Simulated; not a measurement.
# Sensitivity of a calculation on a (110) slab of TiPbO3 (cut from a parent of space group no. 221; 10 atoms in the cell) to its settings

```yaml
crystal:
  lattice:
    - [3.96905, 0.00000, 0.00000]
    - [0.00000, 5.61308, 0.00000]
    - [0.00000, 0.00000, 18.20980]
  atoms:
    - { symbol: Ti, position: [0.48983, 0.14989, 0.46060] }
    - { symbol: Ti, position: [0.50162, 0.61253, 0.61572] }
    - { symbol: Pb, position: [0.02538, 0.60552, 0.45878] }
    - { symbol: Pb, position: [0.01814, 0.12453, 0.62199] }
    - { symbol: O, position: [0.51443, 0.88843, 0.38279] }
    - { symbol: O, position: [0.50019, 0.38642, 0.38411] }
    - { symbol: O, position: [0.01487, 0.12424, 0.46188] }
    - { symbol: O, position: [0.47427, 0.37978, 0.53598] }
    - { symbol: O, position: [0.48037, 0.85978, 0.54039] }
    - { symbol: O, position: [0.98090, 0.61888, 0.61482] }
```

Base run A: PBEsol, PAW files made with PBE run with an electronic-structure code, self-consistent single point.

Its settings: kpoints.mp_grid.grid = 7 5 1; hamiltonian.xc = pbesol; hamiltonian.pseudopotentials = {kind: paw} (the program's default PAW files); scf.occupations.method = cold; scf.occupations.width = 0.1 eV; efield.axis = 3; efield.dipole_correction = true.

The starting cell comes from a database of computed structures (which also holds hypothetical and non-ambient phases and stackings), without a prior relaxation at this level. The slab is cut from that crystal, and its faces are unrelaxed. Its atoms were displaced at random. Spin-orbit coupling is off. Spin polarisation is off, so a magnetic state, if there is one, cannot be reached. In the base run, forces exceed 1 eV/Å.

ΔF is the free energy per atom less that of run A. A dash stands where there is no value to compare (another energy zero or no entropy term, no result, no spin, no clean gap, or a mesh too coarse for one). Total energies depend on the potentials, the functional and any Hubbard or dispersion term, so they are compared only between runs that share all of them.

```json
[
 {"run": "A", "change": "base", "ΔF (meV/atom)": "0.00", "largest force (eV/Å)": "6.190", "k-points": "18"},
 {"run": "B", "change": "hamiltonian.hubbard.sites: default → [{species: Ti, l: d, u_eff: 7.0}] eV; hamiltonian.hubbard.projectors: default → ortho-atomic [PBEsol+U]", "ΔF (meV/atom)": "–", "largest force (eV/Å)": "5.887", "k-points": "18"},
 {"run": "C", "change": "kpoints.mp_grid.grid: 7 5 1 → 4 3 1", "ΔF (meV/atom)": "-3.6", "largest force (eV/Å)": "6.227", "k-points": "7"},
 {"run": "D", "change": "vacuum of 8 angstrom (first run: 14 Å)", "ΔF (meV/atom)": "0.60", "largest force (eV/Å)": "6.192", "k-points": "18"},
 {"run": "E", "change": "hamiltonian.xc: pbesol → r2scan [r2SCAN]", "ΔF (meV/atom)": "–", "largest force (eV/Å)": "6.638", "k-points": "18"},
 {"run": "F", "change": "crystal.symmetry.detect: default → false", "ΔF (meV/atom)": "0.00", "largest force (eV/Å)": "6.190", "k-points": "18"},
 {"run": "G", "change": "efield.axis: 3 → default; efield.dipole_correction: true → default", "ΔF (meV/atom)": "-17.5", "largest force (eV/Å)": "6.221", "k-points": "18"},
 {"run": "H", "change": "scf.mixing.algorithm: default (the program chose MSR1) → anderson; scf.mixing.beta: default → 0.5", "ΔF (meV/atom)": "0.00", "largest force (eV/Å)": "6.190", "k-points": "18"},
 {"run": "I", "change": "scf.mixing.preconditioner: default (the program chose LDOS) → ldos", "ΔF (meV/atom)": "0.00", "largest force (eV/Å)": "6.190", "k-points": "18"},
 {"run": "J", "change": "crystal.periodic: default → 1 1 0", "ΔF (meV/atom)": "0.00", "largest force (eV/Å)": "6.190", "k-points": "18"}
]
```

Run G against A: The free energy falls by 17.5 meV/atom and the largest force goes from 6.190 to 6.221 eV/Å.

Run D against A: The free energy hardly moves (within 1 meV/atom) and the largest force hardly changes (6.190 to 6.192 eV/Å).

Keys are those of the program.
